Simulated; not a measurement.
# Lattice parameter a of BN (model structure, started from the alpha GeTe type, R3m, No. 160, 2 atoms in the cell) at several levels of theory

At every level the start relaxed to flat, honeycomb BN layers in the stacking of rhombohedral BN, no longer the buckled GeTe type. The value is the in-plane a of the hexagonal cell, not the edge of the two-atom rhombohedral cell. No measured value is used here.

| level (code) | value (Å) |
|---|---|
| PBE | 2.512 |
| PBEsol | 2.504 |
| PBE-D3(BJ) | 2.506 |
| r²SCAN | 2.501 |

The program's density-functional and Hartree–Fock values are scalar-relativistic unless marked +SOC, with PAW data made under PBE.

The starting structure was made by putting B and N into the prototype.

The program is a first-principles code.
